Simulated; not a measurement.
## Competing hops of S vacancy in Ga2S3 (Cc), charge state +2

System: S vacancy in Ga2S3 (Cc) (charge state +2). Method: PBE, PAW (plane waves to 420 eV).

Cell of 80 host sites held at the relaxed PBE lattice; the Γ point alone; Fermi-Dirac width 0.01 eV, spin-restricted; finite-size errors left in. No zero-point or tunnelling terms. The charge state is imposed; whether it is stable for some Fermi level was not computed. Forms of the defect that were not tried may lie lower.

Barriers: single points on a 2×2×2 k-point mesh shifted by half a step at the bands' geometries (they differ from the bands' own by up to 0.07 eV, and are uncertain by about as much).

```json
[
 {"Route": "a nearby S atom hops onto the vacant site (strongly reconstructed ends)", "Start site over the lowest site run (eV)": "0.54", "Hop (Å)": "3.57", "Forward barrier (eV)": "0.55", "Backward barrier (eV)": "1.10", "Neighbours at the start": "Ga at 2.16, Ga at 2.26 Å", "Neighbours at the saddle": "Ga at 2.18, Ga at 2.36 Å", "Saddle order": "first order", "Forward, on the band's own sampling (eV)": "0.48"}
]
```

Paths come from climbing-image nudged elastic band runs.   A further band (a nearby S atom hops onto the vacant site, 3.26 Å) gave 0.91 eV forward on its own sampling, 0.91 eV above the lowest site run, but a shoulder points to a second hump between its images, so it is not taken as a result. A further band (a nearby S atom hops onto the vacant site, 3.36 Å) gave 1.01 eV forward on its own sampling, 1.38 eV above the lowest site run, but a shoulder points to a second hump between its images, so it is not taken as a result. A further band (a nearby S atom hops onto the vacant site, 3.56 Å) gave 1.00 eV forward on its own sampling, 1.38 eV above the lowest site run, but a shoulder points to a second hump between its images, so it is not taken as a result. A further band (a nearby S atom hops onto the vacant site, 3.79 Å) gave 1.34 eV forward on its own sampling, 1.72 eV above the lowest site run, but an end relaxed into another structure, so it is not taken as a result.
